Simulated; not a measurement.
# C11b WSi2: cohesive energy by level of theory

No measured value is used here.

```tsv
level (code)	value (eV/atom)	cell (Å³/atom)
LDA	7.36	13.14
PBE	6.18	13.67
PBE-D3(BJ)	?	13.25
r²SCAN-D4	?	13.31
HSE06	6.00	13.36
PBE0	6.01	13.35
```

Problem. What belongs in the gaps?

Solution. 
- PBE-D3(BJ), value (eV/atom): 6.75
- r²SCAN-D4, value (eV/atom): 6.27

Density-functional levels without +SOC have no spin–orbit coupling, which shifts binding energies of heavy elements. HSE06, PBE0: the run has no spin polarisation, so it can have missed a magnetic state. HSE06, PBE0: the free atom's electronic state is in doubt. Each level is taken at its own relaxed cell. Cutoffs and k meshes differ between the levels. The program's density-functional and Hartree–Fock values are scalar-relativistic unless marked +SOC, with PAW data made under PBE.
